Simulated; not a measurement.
The parent structure is AgCl in the rock salt structure (space group Fm-3m, No. 225; a = 5.447 Å). Axes: x, y, z lie along the cube axes.

The values are results of Kohn–Sham DFT with the PBEsol functional, run with PAW and 420 eV plane waves, no spin-orbit coupling, not measurements.

The change: uniaxial strain ε_zz = +2.00 %, all other strain components held at zero; the atoms relax in the strained cell.

Q: Predict the stress tensor and what it implies for the stiffness.

A: Stress of the strained cell less that of the base (GPa, compression positive):
```
  -0.86    0.00    0.00
   0.00   -0.86    0.00
   0.00    0.00   -1.34
```

Then −Δσ_ii/ε with ε = 0.0200 gives secant stiffness values (nonlinear terms included at this strain): C33 ≈ 67 GPa, C13 ≈ 43 GPa and C23 ≈ 43 GPa.

No phonon test of stability was made.
